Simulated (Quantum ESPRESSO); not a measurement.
# Worked example: self-consistent single point of a (110) slab of CdSe (cut from a parent of space group no. 186; 12 atoms in the cell) in Quantum ESPRESSO

Method: PBE, GBRV 1.5 ultrasoft (PBE) pseudopotentials (plane waves; Quantum ESPRESSO).

The input file:

```fortran
&CONTROL
    calculation = 'scf'
    prefix = 'run'
    outdir = './out'
    pseudo_dir = './'
    verbosity = 'high'
    tprnfor = .true.
    tstress = .true.
/
&SYSTEM
    ibrav = 0
    nat = 12
    ntyp = 2
    ecutwfc = 40
    ecutrho = 200
    occupations = 'smearing'
    smearing = 'mp'
    degauss = 0.0073499
/
&ELECTRONS
    conv_thr = 1.0e-11
    mixing_beta = 0.3
    mixing_mode = 'local-TF'
/
ATOMIC_SPECIES
Cd   112.4140  cd_pbe_v1.uspp.F.UPF
Se    78.9710  se_pbe_v1.uspp.F.UPF
CELL_PARAMETERS {angstrom}
   6.983492000     0.000000000     0.000000000
   0.000000000     7.414733000     0.000000000
   0.000000000     0.000000000    20.346100000
ATOMIC_POSITIONS {angstrom}
Cd    3.492095175    3.089474555    8.000005136
Cd    0.000349175    0.617891945    8.000005136
Cd    3.492095175    6.796841055   10.173050000
Cd    0.000349175    4.325258445   10.173050000
Cd    3.492095175    3.089474555   12.346094864
Cd    0.000349175    0.617891945   12.346094864
Se    0.866581522    3.089474555    8.000005136
Se    4.358327522    0.617891945    8.000005136
Se    0.866581522    6.796841055   10.173050000
Se    4.358327522    4.325258445   10.173050000
Se    0.866581522    3.089474555   12.346094864
Se    4.358327522    0.617891945   12.346094864
K_POINTS {automatic}
3 3 1  0 0 0
```

Log, with long lists cut:

```
     Message from routine setup:
     using ibrav=0 with symmetry is DISCOURAGED, use correct ibrav instead
     G-vector sticks info
     --------------------
     sticks:   dense  smooth     PW     G-vecs:    dense   smooth      PW
     Sum        2949    2357    631               339741   243067   33647

     bravais-lattice index     =            0
     lattice parameter (alat)  =      13.1969  a.u.
     unit-cell volume          =    7109.6125 (a.u.)^3
     number of atoms/cell      =           12
     number of atomic types    =            2
     number of electrons       =       108.00
     number of Kohn-Sham states=           65
     kinetic-energy cutoff     =      40.0000  Ry
     charge density cutoff     =     200.0000  Ry
     scf convergence threshold =      1.0E-11
     mixing beta               =       0.3000
     number of iterations used =            8  local-TF  mixing
     Exchange-correlation= SLA  PW   PBE  PBE
                           (   1   4   3   4   0   0   0)

     crystal axes: (cart. coord. in units of alat)
               a(1) = (   1.000000   0.000000   0.000000 )
               a(2) = (   0.000000   1.061751   0.000000 )
               a(3) = (   0.000000   0.000000   2.913456 )

     reciprocal axes: (cart. coord. in units 2 pi/alat)
               b(1) = (  1.000000  0.000000  0.000000 )
               b(2) = (  0.000000  0.941840  0.000000 )
               b(3) = (  0.000000  0.000000  0.343235 )

     ./cd_pbe_v1.uspp.F.UPF
     Pseudo is Ultrasoft + core correction, Zval = 12.0
     Using radial grid of  889 points,  6 beta functions with:
     Q(r) pseudized with  6 coefficients,  rinner =    1.000   1.000   1.000
                                                       1.000   1.000

     ./se_pbe_v1.uspp.F.UPF
     Pseudo is Ultrasoft + core correction, Zval =  6.0
     Using radial grid of  877 points,  6 beta functions with:
   [... lines left out ...]
         6        Cd     tau(   6) = (  0.0000500  0.0833330  0.6068040  )
         7        Se     tau(   7) = (  0.1240900  0.4166670  0.3931960  )
         8        Se     tau(   8) = (  0.6240900  0.0833330  0.3931960  )
         9        Se     tau(   9) = (  0.1240900  0.9166670  0.5000000  )
        10        Se     tau(  10) = (  0.6240900  0.5833330  0.5000000  )
        11        Se     tau(  11) = (  0.1240900  0.4166670  0.6068040  )
        12        Se     tau(  12) = (  0.6240900  0.0833330  0.6068040  )

     number of k points=     4  Methfessel-Paxton smearing, width (Ry)=  0.0073
                       cart. coord. in units 2pi/alat
        k(    1) = (   0.0000000   0.0000000   0.0000000), wk =   0.2222222
        k(    2) = (   0.0000000   0.3139467   0.0000000), wk =   0.4444444
        k(    3) = (   0.3333333   0.0000000   0.0000000), wk =   0.4444444
        k(    4) = (   0.3333333   0.3139467   0.0000000), wk =   0.8888889

     Dense  grid:   339741 G-vectors     FFT dimensions: (  60,  64, 180)

     Smooth grid:   243067 G-vectors     FFT dimensions: (  54,  60, 160)

     Initial potential from superposition of free atoms

     starting charge     104.9993, renormalised to     108.0000

     negative rho (up, down):  1.290E-01 0.000E+00
     Self-consistent Calculation

     iteration #  1     ecut=    40.00 Ry     beta= 0.30
     Davidson diagonalization with overlap

---- Real-time Memory Report at c_bands before calling an iterative solver
          1146 MiB given to the printing process from OS
           393 MiB allocation reported by mallinfo(arena+hblkhd)
------------------
     ethr =  1.00E-02,  avg # of iterations =  3.2

     Threshold (ethr) on eigenvalues was too large:
     Diagonalizing with lowered threshold

     Davidson diagonalization with overlap

---- Real-time Memory Report at c_bands before calling an iterative solver
          1399 MiB given to the printing process from OS
           437 MiB allocation reported by mallinfo(arena+hblkhd)
------------------
     ethr =  6.54E-04,  avg # of iterations =  2.0

     negative rho (up, down):  1.239E-01 0.000E+00

     total energy              =    -950.39650920 Ry
     estimated scf accuracy    <       0.70447355 Ry

     iteration #  2     ecut=    40.00 Ry     beta= 0.30
     Davidson diagonalization with overlap

   [... lines left out ...]
     estimated scf accuracy    <       0.03007097 Ry

   [... 18 blocks of this kind left out ...]

     iteration # 22     ecut=    40.00 Ry     beta= 0.30
     Davidson diagonalization with overlap

---- Real-time Memory Report at c_bands before calling an iterative solver
          1518 MiB given to the printing process from OS
           558 MiB allocation reported by mallinfo(arena+hblkhd)
------------------
     ethr =  1.00E-13,  avg # of iterations =  1.8

     negative rho (up, down):  1.278E-01 0.000E+00

     total energy              =    -950.25690987 Ry
     estimated scf accuracy    <          1.3E-11 Ry

     iteration # 23     ecut=    40.00 Ry     beta= 0.30
     Davidson diagonalization with overlap

---- Real-time Memory Report at c_bands before calling an iterative solver
          1518 MiB given to the printing process from OS
           558 MiB allocation reported by mallinfo(arena+hblkhd)
------------------
     ethr =  1.00E-13,  avg # of iterations =  1.0

     negative rho (up, down):  1.278E-01 0.000E+00
     End of self-consistent calculation

          k = 0.0000 0.0000 0.0000 ( 30359 PWs)   bands (ev):

   -14.2607 -14.0836 -13.4945 -13.4754 -13.3974 -13.3379  -9.7452  -9.7432
    -9.7216  -9.7196  -9.7157  -9.6468  -9.6430  -9.6306  -9.6074  -9.5857
    -9.5673  -9.5560  -9.5558  -9.5479  -9.5384  -9.5041  -9.4962  -9.4935
    -9.4934  -9.4817  -9.4137  -9.2583  -9.2553  -9.2293  -9.1806  -9.1703
    -9.1127  -8.9771  -8.9745  -8.9225  -5.8175  -5.5377  -5.3279  -5.2399
    -4.6894  -4.1596  -4.0161  -3.8046  -3.6066  -3.4533  -2.8791  -2.8025
    -2.8011  -2.7550  -2.1507  -2.1195  -2.0507  -1.9139  -1.1189  -0.0793
     0.5178   0.9584   2.0284   2.1693   2.6411   2.8937   3.0499   3.2145
     3.3618

     occupation numbers
     1.0000   1.0000   1.0000   1.0000   1.0000   1.0000   1.0000   1.0000
     1.0000   1.0000   1.0000   1.0000   1.0000   1.0000   1.0000   1.0000
     1.0000   1.0000   1.0000   1.0000   1.0000   1.0000   1.0000   1.0000
     1.0000   1.0000   1.0000   1.0000   1.0000   1.0000   1.0000   1.0000
     1.0000   1.0000   1.0000   1.0000   1.0000   1.0000   1.0000   1.0000
     1.0000   1.0000   1.0000   1.0000   1.0000   1.0000   1.0000   1.0000
     1.0000   1.0000   1.0000   1.0000   1.0000   1.0000  -0.0000  -0.0000
    -0.0000  -0.0000  -0.0000  -0.0000  -0.0000  -0.0000  -0.0000  -0.0000
    -0.0000

          k = 0.0000 0.3139 0.0000 ( 30370 PWs)   bands (ev):

   -14.2345 -14.0946 -13.5153 -13.4730 -13.3910 -13.3381  -9.7386  -9.7346
    -9.7284  -9.7104  -9.6948  -9.6447  -9.6373  -9.6319  -9.6006  -9.5880
    -9.5832  -9.5566  -9.5563  -9.5420  -9.5356  -9.5035  -9.5026  -9.4897
    -9.4748  -9.4701  -9.4135  -9.3108  -9.2563  -9.2376  -9.2205  -9.1817
    -9.1502  -9.0158  -8.9726  -8.8957  -5.7175  -5.5504  -5.4544  -4.7746
    -4.7729  -4.2448  -4.1131  -3.8968  -3.6195  -3.5033  -2.9192  -2.8519
    -2.6585  -2.5218  -2.4236  -2.1069  -2.0314  -1.9722  -0.4471   0.1966
     0.4348   0.8827   1.6784   2.0250   2.5858   2.8967   3.1731   3.3081
     3.3280

     occupation numbers
     1.0000   1.0000   1.0000   1.0000   1.0000   1.0000   1.0000   1.0000
   [... lines left out ...]
     the Fermi energy is    -1.5162 ev
!    total energy              =    -950.25690987 Ry
   [... lines left out ...]

     Forces acting on atoms (cartesian axes, Ry/au):

     atom    1 type  1   force =    -0.01542648   -0.02259130    0.02099091
     atom    2 type  1   force =    -0.01542648    0.02259130    0.02099091
     atom    3 type  1   force =     0.01056333    0.01546462    0.00000000
     atom    4 type  1   force =     0.01056333   -0.01546462    0.00000000
     atom    5 type  1   force =    -0.01542648   -0.02259130   -0.02099091
     atom    6 type  1   force =    -0.01542648    0.02259130   -0.02099091
     atom    7 type  2   force =     0.00714011    0.00608381   -0.03358207
     atom    8 type  2   force =     0.00714011   -0.00608381   -0.03358207
     atom    9 type  2   force =     0.00600942   -0.00968400    0.00000000
     atom   10 type  2   force =     0.00600942    0.00968400    0.00000000
     atom   11 type  2   force =     0.00714011    0.00608381    0.03358207
     atom   12 type  2   force =     0.00714011   -0.00608381    0.03358207

     Total force =     0.102860     Total SCF correction =     0.000008

     negative rho (up, down):  1.278E-01 0.000E+00
          total   stress  (Ry/bohr**3)                   (kbar)     P=        2.09
   0.00000311   0.00000000   0.00000000            0.46        0.00        0.00
   0.00000000   0.00001505   0.00000000            0.00        2.21        0.00
   0.00000000   0.00000000   0.00002443            0.00        0.00        3.59

   JOB DONE.
```

The run converged in 23 iterations.

The starting cell comes from a database of computed structures (which also holds hypothetical and non-ambient phases and stackings), without a prior relaxation at this level. The slab is cut from that crystal, and its faces are unrelaxed. Its lattice was rescaled in the plane by a random factor within 2.5 % of one. Spin polarisation is off, though cut faces can carry moments; a gap of a slab can lie between surface states.

Cost on one core of a shared machine: roughly 10 min.
